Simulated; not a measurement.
The parent structure is MoS2 in the 2H-MoS2 type structure (space group P6_3/mmc, No. 194; a = 3.1090 Å, c = 11.7088 Å; layered, stacked along the Cartesian z axis).

It is then changed as follows: a negative pressure, −2 GPa.

The values are results of PBEsol-D3(BJ)/PAW, no spin-orbit coupling, not measurements.

Base, band edges from the VBM (valence, conduction): K -0.75, 1.04; H -0.93, 1.05; M -1.52, 1.60; L -1.61, 1.63; A -0.26, 2.03; Γ 0.00, 2.03 eV.

**Question.** Give the band edges at the high-symmetry points of the new zone, measured from its valence-band maximum.

**Answer.** 
```csv
point,valence edge (eV),conduction edge (eV)
Γ,0.00,2.11
M,-1.42,1.64
K,-0.68,1.08
A,-0.28,2.11
L,-1.48,1.67
H,-0.81,1.08
```

The gap is 0.69 eV, indirect, Γ → K–Γ (44 % along).

Load acts through the strain it causes; cell and atoms are relaxed under it. No phonon test of stability was made.
